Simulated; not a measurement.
Consider InAs in the zinc blende structure (space group F-43m, No. 216; a = 6.187 Å). Axes: x, y, z lie along the cube axes.

Method: PBE, no spin-orbit coupling, earlier PAW set.

Before the change:

| Quantity | Value |
|---|---|
| Band gap | zero |

Now apply this change: a free-standing slab of 5 layers (10 atoms, 2 a layer) is cut normal to [110], with 15 Å of vacuum and the in-plane cell held at bulk.

### Question
What happens to the excess energy per area of both faces?

### Answer
The excess energy per area of both faces (slab less bulk energy over the cell's area: twice a surface energy) amounts to 0.90 J/m² (uncertain by up to 0.06 J/m²).

### Question
Estimate the effect on the band gap.

### Answer
The band gap becomes 0.58 eV (base: zero).

### Question
Estimate the effect on the valence-band top at Γ.

### Answer
The valence-band top at Γ (three highest levels, from the VBM) comes out as 0.00, -0.28, -0.43 eV.

### Question
What does the calculation give for the change of the spacing d23 from its bulk value of 2.187 Å after the change?

### Answer
The change of the spacing d23 from its bulk value of 2.187 Å comes out as +1.6 %.

### Question
Predict the new gap character.

### Answer
The gap character amounts to direct at Γ.

Slab and bulk use different k-meshes, which limits the precision of the excess energy. Whether these cells are dynamically stable was not tested. All final runs are without spin polarisation. A zero or small gap of InAs can be the functional's error rather than a property of the material. Labels are those of the standard path for the cell's own space group.
